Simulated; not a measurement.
System: CdCO₃ (R-3c, No. 167). Method: r²SCAN (PAW).

Numerical settings: plane-wave cutoff 560 eV, 8×8×8 k mesh, Fermi–Dirac smearing 0.01 eV, scalar-relativistic PAW data made under PBE.

Cell (relaxed at this level):

```yaml
crystal:
  lattice:
    - [2.47172, 1.42705, 5.43175]
    - [-2.47172, 1.42705, 5.43175]
    - [0.00000, -2.85410, 5.43175]
  atoms:
    - { symbol: Cd, position: [0.50000, 0.50000, 0.50000] }
    - { symbol: Cd, position: [0.00000, 0.00000, 0.00000] }
    - { symbol: O, position: [0.01015, 0.75000, 0.48985] }
    - { symbol: O, position: [0.98985, 0.25000, 0.51015] }
    - { symbol: O, position: [0.75000, 0.48985, 0.01015] }
    - { symbol: O, position: [0.25000, 0.51015, 0.98985] }
    - { symbol: O, position: [0.48985, 0.01015, 0.75000] }
    - { symbol: O, position: [0.51015, 0.98985, 0.25000] }
    - { symbol: C, position: [0.75000, 0.75000, 0.75000] }
    - { symbol: C, position: [0.25000, 0.25000, 0.25000] }
```

Q: What does this level give for the band gap and smallest direct gap on the k points sampled?

A: 
* **band gap**: 3.47 eV
* **smallest direct gap on the k points sampled**: 4.40 eV

Spin–orbit coupling is not included.

The program is a code for electronic structure.
